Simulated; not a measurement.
A geometry from early in the relaxation of a constructed model of the (111) surface of fcc Rh, p(2x2) surface alloy, Sn on one Rh site of the top plane (bottom of the slab: a bare face, its two planes held).

```xyz
24
Lattice="5.4164 0.0000 0.0000 -2.7082 4.6908 0.0000 0.0000 0.0000 27.5000" Properties=species:S:1:pos:R:3 pbc="T T T"
Rh    -1.3541     3.9090     8.2241
Rh     0.0000     1.5636     8.2241
Rh     1.3541     3.9090     8.2241
Rh     2.7082     1.5636     8.2241
Rh     0.0000     3.1272    10.4354
Rh     1.3541     0.7818    10.4354
Rh     2.7082     3.1272    10.4354
Rh     4.0623     0.7818    10.4354
Rh     1.3537     2.3457    12.6247
Rh     2.7082    -0.0005    12.6247
Rh    -1.3537     2.3457    12.6247
Rh     0.0000     0.0000    12.6308
Rh     2.7082     1.5636    14.8126
Rh     1.3535     3.9086    14.8566
Rh     0.0000     1.5643    14.8566
Rh    -1.3535     3.9086    14.8566
Rh     4.0554     0.7858    17.0493
Rh     2.7082     3.1192    17.0493
Rh     1.3610     0.7858    17.0493
Rh     0.0000     3.1272    17.0666
Sn     0.0000     0.0000    19.4737
Rh    -1.3489     2.3484    19.2515
Rh     2.7082    -0.0061    19.2515
Rh     1.3489     2.3484    19.2515
```

Slab: 24 atoms, 11.1 Å thick at the start; k 8x8x1, smearing 0.1 eV, dipole-corrected; one frame; start symmetry kept, larger cells not searched; no spin, no spin-orbit, no U.

Which of the free atoms feel forces over three tenths of the largest in PBE, and what are they? Held atoms (counted from 1): 1, 2, 3, 4, 5, 6, 7, 8.



```csv
atom,Fx (eV/Å),Fy,Fz
Sn21,0.00,0.00,0.47
Rh22,0.01,0.01,-0.17
Rh23,0.00,-0.01,-0.17
Rh24,-0.01,0.01,-0.17
```
